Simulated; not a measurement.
Take SnSe in the GeS type structure (space group Pnma, No. 62; a = 11.2301 Å, b = 4.1117 Å, c = 4.2372 Å) as the base.

Levels (PAW): PBEsol-D3(BJ) (420 eV, no SOC); r2SCAN (500 eV, no spin-orbit coupling); HSE06 (420 eV, no spin-orbit coupling).

At the geometry relaxed with PBEsol-D3(BJ), these levels gave the following band gaps, in shuffled order: (a) 0.21 eV, (b) 0.53 eV, (c) 0.34 eV.

### Question
Match each gap to its level.

### Answer
(a) PBEsol-D3(BJ); (b) HSE06; (c) r2SCAN.

Single points use the geometry relaxed with PBEsol-D3(BJ). HSE06 gaps are upper bounds (no full band path). No phonon test of stability was made. The D3 term's C6 switches between coordination references near this geometry, which can add small steps to energies. A zero or small gap of SnSe can be the functional's error rather than a property of the material.
